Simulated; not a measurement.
A structure of fcc Al (0 0 1) on silicon (1 1 1) (film strained to the substrate, started from cuts of the bulks and a machine-learned relaxation) off equilibrium:

```
CELL_PARAMETERS angstrom
     10.23343     0.00000     0.05935
      0.73096     3.79818     0.00942
      3.64724     1.83448    29.16064
ATOMIC_POSITIONS crystal
  Si 0.02897 0.45664 0.04185
  Si 0.80019 0.40680 0.03530
  Si 0.39372 0.83342 0.02783
  Si 0.04573 0.49388 0.11898
  Si 0.72154 0.19890 0.11338
  Si 0.38428 0.83682 0.10939
  Si 0.81552 0.62470 0.14400
  Si 0.48829 0.27496 0.13680
  Si 0.15481 0.92636 0.14217
  Si 0.79203 0.57263 0.22457
  Si 0.46021 0.23628 0.22009
  Si 0.12605 0.90007 0.22305
  Si 0.56038 0.66779 0.24849
  Si 0.22890 0.33209 0.24864
  Si 0.89441 0.00208 0.25144
  Si 0.53269 0.62828 0.32979
  Si 0.19533 0.29648 0.32960
  Si 0.86479 0.96059 0.33285
  Si 0.30014 0.72768 0.35418
  Si 0.96496 0.39152 0.36072
  Si 0.63275 0.05924 0.35828
  Si 0.26746 0.69058 0.43368
  Si 0.93227 0.35127 0.44446
  Si 0.59865 0.02092 0.44026
  Si 0.04219 0.78043 0.46736
  Si 0.69153 0.45364 0.47094
  Si 0.36488 0.12317 0.46108
  Si 0.11218 0.69097 0.54208
  Si 0.60974 0.43269 0.55073
  Si 0.26855 0.11933 0.53719
  Al 0.11013 0.57962 0.68489
  Al 0.31984 0.98143 0.67717
  Al 0.51321 0.38583 0.67596
  Al 0.70716 0.78723 0.67908
  Al 0.90780 0.17988 0.68625
  Al 0.13883 0.11332 0.61667
  Al 0.35709 0.53861 0.58495
  Al 0.55248 0.92515 0.60287
  Al 0.76236 0.30683 0.60962
  Al 0.94469 0.71154 0.61273
  Al 0.05951 0.51108 0.82290
  Al 0.25984 0.91300 0.82499
  Al 0.45916 0.31651 0.82395
  Al 0.65313 0.71212 0.82807
  Al 0.85237 0.11004 0.82645
  Al 0.08563 0.04516 0.75442
  Al 0.28850 0.44727 0.75079
  Al 0.48486 0.84939 0.75107
  Al 0.67984 0.24901 0.75392
  Al 0.87978 0.64707 0.75549
  Al 0.01491 0.43541 0.95719
  Al 0.16192 0.90798 0.00692
  Al 0.38177 0.35063 0.97393
  Al 0.61196 0.63804 0.98160
  Al 0.81688 0.99835 0.97295
  Al 0.03340 0.97490 0.89168
  Al 0.24044 0.38083 0.89728
  Al 0.43629 0.79087 0.89667
  Al 0.62242 0.17896 0.91152
  Al 0.82160 0.57339 0.89664
```

All values below come from PBE (plane waves to 420 eV, PAW). Scalar-relativistic, without spin–orbit coupling; the runs are not spin-polarised. Its k-point mesh 3×7×1, Fermi–Dirac width 0.05 eV.

What forces act on the atoms (eV/Å, in the order given), and what is the pressure?


```csv
atom,Fx,Fy,Fz
Si1,-0.265,-0.181,-0.152
Si2,-0.066,-0.063,0.141
Si3,-0.011,-0.093,0.470
Si4,0.179,0.117,0.295
Si5,0.110,-0.054,-0.251
Si6,-0.003,0.184,0.178
Si7,0.020,0.095,0.061
Si8,-0.146,-0.146,0.123
Si9,0.011,0.000,-0.159
Si10,0.000,0.052,0.055
Si11,-0.002,-0.029,-0.129
Si12,-0.037,-0.046,-0.004
Si13,-0.022,0.014,-0.003
Si14,-0.062,0.013,0.000
Si15,0.023,-0.002,-0.071
Si16,-0.063,-0.007,0.052
Si17,0.032,-0.036,0.034
Si18,0.031,0.002,0.037
Si19,0.019,0.006,-0.122
Si20,-0.026,0.013,0.205
Si21,-0.107,0.026,0.017
Si22,-0.060,-0.022,0.051
Si23,-0.288,0.033,-0.082
Si24,0.051,-0.038,-0.023
Si25,-0.058,0.048,-0.043
Si26,0.334,-0.032,-0.221
Si27,0.132,0.010,-0.262
Si28,0.022,0.035,-0.024
Si29,-0.192,0.038,-0.510
Si30,-0.146,0.027,-0.054
Al31,0.024,0.019,-0.111
Al32,-0.020,-0.012,-0.048
Al33,-0.014,-0.015,0.092
Al34,0.135,-0.022,0.163
Al35,-0.015,-0.024,-0.122
Al36,-0.128,-0.027,0.259
Al37,0.289,-0.065,0.671
Al38,0.021,-0.011,0.360
Al39,-0.035,0.019,0.233
Al40,0.060,0.011,0.144
Al41,-0.020,-0.020,0.010
Al42,0.026,0.042,0.035
Al43,-0.041,-0.012,-0.005
Al44,0.058,-0.029,-0.107
Al45,0.013,0.037,-0.087
Al46,-0.028,-0.010,-0.055
Al47,-0.018,-0.006,-0.016
Al48,0.052,0.037,-0.112
Al49,0.030,-0.010,0.102
Al50,0.001,0.027,0.006
Al51,0.249,0.051,-0.161
Al52,-0.127,0.033,-0.430
Al53,-0.054,0.040,-0.307
Al54,0.068,-0.050,-0.235
Al55,0.041,0.043,-0.198
Al56,0.080,-0.026,0.159
Al57,-0.164,0.026,0.158
Al58,-0.076,0.028,0.067
Al59,0.071,0.023,-0.177
Al60,0.111,-0.057,0.104
```

Pressure: 0.55 GPa.
